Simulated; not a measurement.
# Step by step: formation energy of the neutral Se_Sn + Sn_Se in SnSe (Pnma)

Subject: the formation energy of the neutral Se_Sn + Sn_Se in SnSe (Pnma). Reaction: 16 SnSe (Pnma) → cell A.

A: a supercell of 32 sites of SnSe (Pnma) with Se on a Sn site (1 Sn at 2.58 Å); Sn on a Se site (1 Se at 2.58 Å and 5 Sn at 3.06–3.28 Å); the closest two of these centres are 2.6 Å apart; partly filled levels (a metallic host or states in the gap) with PBE; spin state with PBE: run without spin.

Setting: static, neutral cells (PAW) whose structures rest at the PBE+D3(BJ) level. The program runs with its default PAW set. Other levels take these structures. The lattices are those relaxed with PBE+D3(BJ), so at other levels the solids can be strained. Larger cells are relaxed on a coarser mesh till forces fall under 0.03 eV/Å, which some starts already meet. A dispersion term (D3(BJ), or D4 for r2SCAN) was computed beside these levels and is taken off wherever the name lacks it. Space groups of crystals are read within 0.01 Å. Spin-orbit coupling is left out. The cell is small for its defects, so this is an ordered compound on the host's lattice rather than an isolated defect. Cell A has symmetry Pm within 0.02 Å and got no random move, so less symmetric positions, which may lie lower, weren't tried.

Total energies of the cells in eV, at zero smearing width. They compare only within one column; the weights balance every element.

```tsv
cell	atoms	weight	PBE
A: SnSe:Se_Sn + Sn_Se	32	+1	-183903.34163
SnSe (Pnma)	32	−1	-183906.12548
```

PBE: (-183903.34163) − (-183906.12548) = 2.784 eV.
